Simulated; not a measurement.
Consider CdI$_{2}$ in the CdI2 type structure (space group P-3m1, No. 164; layered, stacked along the Cartesian z axis).

```
CELL_PARAMETERS angstrom
      4.15200     0.00000     0.00000
     -2.07600     3.59574     0.00000
      0.00000     0.00000     6.55141
ATOMIC_POSITIONS crystal
  Cd 0.00000 0.00000 0.00000
  I  0.66667 0.33333 0.26126
  I  0.33333 0.66667 0.73874
```

Levels (PAW): PBEsol-D3(BJ) (420 eV, no spin-orbit coupling); HSE06+SOC (420 eV, with spin-orbit coupling).

The geometry is relaxed with PBEsol-D3(BJ).

PBEsol-D3(BJ) lowest conduction level above the VBM at special points: L 2.25 eV; K 2.35 eV; Γ 2.44 eV

With HSE06+SOC at the same geometry, the lowest conduction level above the VBM at special points becomes L 2.95 eV; K 3.03 eV; Γ 3.27 eV (PBEsol-D3(BJ): L 2.25 eV; K 2.35 eV; Γ 2.44 eV).

Single points use the geometry relaxed with PBEsol-D3(BJ). HSE06 gaps are upper bounds (no full band path). The spin-orbit shifts are approximate. The levels and masses belong to the bands next to the band gap. No phonon test of stability was made.
